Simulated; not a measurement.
Starting geometry of a relaxation of a model of amorphous Si48N68H2 on silicon (001), as a machine-learned potential (CHGNet) left it. It is a model cell: composition and starting density were chosen by hand.

```yaml
crystal:
  lattice:
    - [10.93973, 0.00000, 0.00000]
    - [0.00000, 10.93973, 0.00000]
    - [0.00000, 0.00000, 22.13402]
  atoms:
    - { symbol: Si, position: [0.01315, 0.25870, 0.02126] }
    - { symbol: Si, position: [0.34891, 0.95239, 0.99467] }
    - { symbol: Si, position: [0.95588, 0.70488, 0.00062] }
    - { symbol: Si, position: [0.33145, 0.50059, 0.97500] }
    - { symbol: Si, position: [0.65626, 0.21913, 0.01262] }
    - { symbol: Si, position: [0.81340, 0.08684, 0.96504] }
    - { symbol: Si, position: [0.48786, 0.72983, 0.91278] }
    - { symbol: Si, position: [0.68429, 0.42092, 0.98847] }
    - { symbol: Si, position: [0.16020, 0.39517, 0.07655] }
    - { symbol: Si, position: [0.39215, 0.15900, 0.04306] }
    - { symbol: Si, position: [0.18223, 0.83777, 0.03844] }
    - { symbol: Si, position: [0.37976, 0.60919, 0.09147] }
    - { symbol: Si, position: [0.68482, 0.52923, 0.07475] }
    - { symbol: Si, position: [0.88207, 0.15409, 0.08638] }
    - { symbol: Si, position: [0.58089, 0.71547, 0.06461] }
    - { symbol: Si, position: [0.87716, 0.62283, 0.08804] }
    - { symbol: Si, position: [0.99666, 0.00336, 0.13682] }
    - { symbol: Si, position: [0.26619, 0.24231, 0.12542] }
    - { symbol: Si, position: [0.01673, 0.49882, 0.13951] }
    - { symbol: Si, position: [0.24959, 0.74763, 0.13338] }
    - { symbol: Si, position: [0.50217, 0.97377, 0.12924] }
    - { symbol: Si, position: [0.75064, 0.26205, 0.14494] }
    - { symbol: Si, position: [0.52070, 0.50518, 0.14848] }
    - { symbol: Si, position: [0.74670, 0.75948, 0.14132] }
    - { symbol: Si, position: [0.13338, 0.12094, 0.19415] }
    - { symbol: Si, position: [0.37876, 0.36501, 0.19571] }
    - { symbol: Si, position: [0.12911, 0.62740, 0.20225] }
    - { symbol: Si, position: [0.37335, 0.86839, 0.19634] }
    - { symbol: Si, position: [0.62513, 0.11618, 0.19356] }
    - { symbol: Si, position: [0.88961, 0.37512, 0.20107] }
    - { symbol: Si, position: [0.63466, 0.63760, 0.20997] }
    - { symbol: Si, position: [0.87661, 0.88117, 0.20352] }
    - { symbol: Si, position: [0.01477, 0.24749, 0.26076] }
    - { symbol: Si, position: [0.24599, 0.99229, 0.25877] }
    - { symbol: Si, position: [0.99388, 0.74278, 0.26486] }
    - { symbol: Si, position: [0.25156, 0.48766, 0.26194] }
    - { symbol: Si, position: [0.49337, 0.23017, 0.25443] }
    - { symbol: Si, position: [0.75045, 0.00912, 0.26326] }
    - { symbol: Si, position: [0.49812, 0.75607, 0.26583] }
    - { symbol: Si, position: [0.76009, 0.49829, 0.26071] }
    - { symbol: Si, position: [0.11494, 0.37458, 0.32864] }
    - { symbol: Si, position: [0.37203, 0.11335, 0.32129] }
    - { symbol: Si, position: [0.12728, 0.86347, 0.32217] }
    - { symbol: Si, position: [0.35284, 0.63645, 0.31786] }
    - { symbol: Si, position: [0.60628, 0.37862, 0.30537] }
    - { symbol: Si, position: [0.87793, 0.14476, 0.32312] }
    - { symbol: Si, position: [0.62495, 0.88523, 0.32607] }
    - { symbol: Si, position: [0.89641, 0.57824, 0.32878] }
    - { symbol: Si, position: [0.01492, 0.94041, 0.40267] }
    - { symbol: Si, position: [0.30411, 0.23490, 0.40112] }
    - { symbol: Si, position: [0.08363, 0.59469, 0.40778] }
    - { symbol: Si, position: [0.31751, 0.58714, 0.45797] }
    - { symbol: Si, position: [0.48195, 0.98310, 0.38757] }
    - { symbol: Si, position: [0.75109, 0.29216, 0.36632] }
    - { symbol: Si, position: [0.49453, 0.45210, 0.38184] }
    - { symbol: Si, position: [0.73939, 0.88178, 0.41679] }
    - { symbol: Si, position: [0.59701, 0.71034, 0.62115] }
    - { symbol: Si, position: [0.23112, 0.96553, 0.73921] }
    - { symbol: Si, position: [0.31061, 0.35400, 0.68332] }
    - { symbol: Si, position: [0.87595, 0.55385, 0.89114] }
    - { symbol: Si, position: [0.79296, 0.08221, 0.43243] }
    - { symbol: Si, position: [0.75522, 0.46160, 0.43163] }
    - { symbol: Si, position: [0.04213, 0.52154, 0.77505] }
    - { symbol: Si, position: [0.39597, 0.08967, 0.78341] }
    - { symbol: Si, position: [0.49452, 0.39333, 0.48497] }
    - { symbol: Si, position: [0.07498, 0.22906, 0.60608] }
    - { symbol: Si, position: [0.35568, 0.88581, 0.86601] }
    - { symbol: Si, position: [0.06721, 0.01517, 0.64385] }
    - { symbol: Si, position: [0.85055, 0.97935, 0.85124] }
    - { symbol: Si, position: [0.28506, 0.63120, 0.81055] }
    - { symbol: Si, position: [0.59676, 0.96976, 0.79085] }
    - { symbol: Si, position: [0.40140, 0.53256, 0.59101] }
    - { symbol: Si, position: [0.71172, 0.82498, 0.70063] }
    - { symbol: Si, position: [0.39528, 0.77711, 0.53993] }
    - { symbol: Si, position: [0.40749, 0.38296, 0.80980] }
    - { symbol: Si, position: [0.14591, 0.68668, 0.96239] }
    - { symbol: Si, position: [0.69443, 0.45140, 0.81085] }
    - { symbol: Si, position: [0.55798, 0.01820, 0.65727] }
    - { symbol: Si, position: [0.70693, 0.25413, 0.49858] }
    - { symbol: Si, position: [0.82628, 0.07884, 0.66798] }
    - { symbol: Si, position: [0.52381, 0.44942, 0.92185] }
    - { symbol: Si, position: [0.89918, 0.41960, 0.56125] }
    - { symbol: Si, position: [0.12308, 0.36558, 0.47465] }
    - { symbol: Si, position: [0.31371, 0.02081, 0.60171] }
    - { symbol: Si, position: [0.05098, 0.70983, 0.72067] }
    - { symbol: Si, position: [0.49457, 0.25664, 0.60175] }
    - { symbol: Si, position: [0.81536, 0.55593, 0.68261] }
    - { symbol: Si, position: [0.31875, 0.23494, 0.91206] }
    - { symbol: Si, position: [0.15474, 0.44375, 0.88112] }
    - { symbol: Si, position: [0.95304, 0.88162, 0.74475] }
    - { symbol: Si, position: [0.04780, 0.16577, 0.88930] }
    - { symbol: Si, position: [0.62222, 0.86458, 0.50394] }
    - { symbol: Si, position: [0.73917, 0.00358, 0.55504] }
    - { symbol: Si, position: [0.73481, 0.74430, 0.82852] }
    - { symbol: Si, position: [0.54850, 0.44981, 0.68966] }
    - { symbol: Si, position: [0.76115, 0.80301, 0.95058] }
    - { symbol: Si, position: [0.10858, 0.38291, 0.68596] }
    - { symbol: Si, position: [0.74250, 0.32417, 0.68071] }
    - { symbol: Si, position: [0.25750, 0.89192, 0.46975] }
    - { symbol: Si, position: [0.09969, 0.55406, 0.61761] }
    - { symbol: Si, position: [0.80122, 0.29700, 0.90857] }
    - { symbol: Si, position: [0.26224, 0.75865, 0.65237] }
    - { symbol: Si, position: [0.80673, 0.17828, 0.79620] }
    - { symbol: Si, position: [0.91033, 0.69006, 0.44393] }
    - { symbol: N, position: [0.44917, 0.10243, 0.61457] }
    - { symbol: N, position: [0.93606, 0.59427, 0.72750] }
    - { symbol: N, position: [0.76314, 0.09850, 0.03759] }
    - { symbol: N, position: [0.40635, 0.51212, 0.51444] }
    - { symbol: N, position: [0.93450, 0.20363, 0.94495] }
    - { symbol: N, position: [0.46268, 0.97885, 0.83213] }
    - { symbol: N, position: [0.14635, 0.64518, 0.77591] }
    - { symbol: N, position: [0.79457, 0.39364, 0.50458] }
    - { symbol: N, position: [0.39006, 0.36651, 0.94057] }
    - { symbol: N, position: [0.56127, 0.28429, 0.53176] }
    - { symbol: N, position: [0.41932, 0.86424, 0.93868] }
    - { symbol: N, position: [0.87174, 0.68786, 0.93420] }
    - { symbol: N, position: [0.94107, 0.11394, 0.83268] }
    - { symbol: N, position: [0.53467, 0.05821, 0.73251] }
    - { symbol: N, position: [0.17004, 0.52076, 0.46289] }
    - { symbol: N, position: [0.93144, 0.08119, 0.39345] }
    - { symbol: N, position: [0.83056, 0.41916, 0.63518] }
    - { symbol: N, position: [0.59493, 0.31167, 0.65591] }
    - { symbol: N, position: [0.69739, 0.18530, 0.93451] }
    - { symbol: N, position: [0.54823, 0.43786, 0.84220] }
    - { symbol: N, position: [0.88350, 0.84101, 0.81911] }
    - { symbol: N, position: [0.33560, 0.92504, 0.54056] }
    - { symbol: N, position: [0.33493, 0.68052, 0.59654] }
    - { symbol: N, position: [0.55429, 0.74344, 0.54726] }
    - { symbol: N, position: [0.88649, 0.83519, 0.41287] }
    - { symbol: N, position: [0.29477, 0.90965, 0.66251] }
    - { symbol: N, position: [0.57974, 0.85574, 0.65817] }
    - { symbol: N, position: [0.64741, 0.76785, 0.89616] }
    - { symbol: N, position: [0.83023, 0.93245, 0.70094] }
    - { symbol: N, position: [0.68492, 0.20391, 0.42212] }
    - { symbol: N, position: [0.82927, 0.94978, 0.92853] }
    - { symbol: N, position: [0.17939, 0.10611, 0.60665] }
    - { symbol: N, position: [0.01111, 0.49350, 0.85212] }
    - { symbol: N, position: [0.42161, 0.41902, 0.73312] }
    - { symbol: N, position: [0.03524, 0.31579, 0.54040] }
    - { symbol: N, position: [0.77962, 0.31824, 0.83020] }
    - { symbol: N, position: [0.45907, 0.58819, 0.94498] }
    - { symbol: N, position: [0.38599, 0.73007, 0.84637] }
    - { symbol: N, position: [0.15772, 0.30141, 0.40179] }
    - { symbol: N, position: [0.79345, 0.12394, 0.51293] }
    - { symbol: N, position: [0.53068, 0.56647, 0.63743] }
    - { symbol: N, position: [0.07030, 0.99247, 0.72620] }
    - { symbol: N, position: [0.81516, 0.59310, 0.40067] }
    - { symbol: N, position: [0.69504, 0.07080, 0.62418] }
    - { symbol: N, position: [0.96430, 0.56272, 0.57435] }
    - { symbol: N, position: [0.74049, 0.68798, 0.66025] }
    - { symbol: N, position: [0.38331, 0.22818, 0.83172] }
    - { symbol: N, position: [0.59836, 0.47451, 0.44130] }
    - { symbol: N, position: [0.29581, 0.49841, 0.05044] }
    - { symbol: N, position: [0.76946, 0.58554, 0.83193] }
    - { symbol: N, position: [0.80258, 0.20206, 0.71894] }
    - { symbol: N, position: [0.19280, 0.53763, 0.94181] }
    - { symbol: N, position: [0.11331, 0.92793, 0.46179] }
    - { symbol: N, position: [0.41787, 0.33309, 0.42268] }
    - { symbol: N, position: [0.95667, 0.12202, 0.62873] }
    - { symbol: N, position: [0.72241, 0.04943, 0.81791] }
    - { symbol: N, position: [0.02416, 0.49228, 0.35183] }
    - { symbol: N, position: [0.15927, 0.28203, 0.89250] }
    - { symbol: N, position: [0.31917, 0.74181, 0.47428] }
    - { symbol: N, position: [0.69703, 0.45977, 0.72857] }
    - { symbol: N, position: [0.39000, 0.57195, 0.38717] }
    - { symbol: N, position: [0.64946, 0.81631, 0.77333] }
    - { symbol: N, position: [0.28185, 0.47630, 0.83120] }
    - { symbol: N, position: [0.37501, 0.37240, 0.61312] }
    - { symbol: N, position: [0.11630, 0.70009, 0.65049] }
    - { symbol: N, position: [0.43030, 0.00834, 0.05910] }
    - { symbol: N, position: [0.33040, 0.12173, 0.96839] }
    - { symbol: N, position: [0.81716, 0.43956, 0.93649] }
    - { symbol: H, position: [0.97324, 0.62506, 0.53939] }
    - { symbol: H, position: [0.52455, 0.20720, 0.03344] }
```

The numbers are results of PBE, scalar-relativistic without spin-orbit coupling (plane waves to 420 eV, PAW), not measurements. Sampling: the zone centre alone; Fermi-Dirac width 0.05 eV; no spin polarisation. The cell may change along c alone.

Bonds are counted up to Si-Si 2.60 Å, Si-N 2.18 Å, Si-H 1.70 Å, N-N 1.70 Å, N-H 1.22 Å, H-H 0.90 Å. Two cations that share two anions don't count as bonded, nor two that share one unless they lie closer than Si-Si 2.38 Å.

Q: What does the relaxation do?

A: The energy falls by 86 meV/atom in 34 steps, and the largest force component goes from 3.02 to 0.024 eV/Å. The calculation finished and met its thresholds. The volume changes by -2.5 %, to 2582.5 Å³ (the energy change holds a step of up to some meV/atom where a fresh plane-wave basis is taken at the new cell). Stress components of up to 3.5 GPa stay. Mean coordination at one set of cut-offs (Si-Si bonds included; crystal and film together): Si 3.73 to 3.84, N 3.01 to 3.01, H 1.50 to 1.00. A later run seeded with moments lost them.

Q: Which 6 atoms move most, and how (Å, apart from the cell's own change and a common shift)?

A: 
| atom | dx | dy | dz |
|---|---|---|---|
| Si58 | -0.58 | 0.62 | 1.53 |
| Si15 | 0.87 | 1.11 | -0.08 |
| Si5 | 1.01 | 0.50 | 0.47 |
| N127 | 0.54 | 0.55 | 0.48 |
| Si68 | 0.61 | 0.04 | 0.62 |
| Si13 | -0.25 | 0.72 | -0.34 |
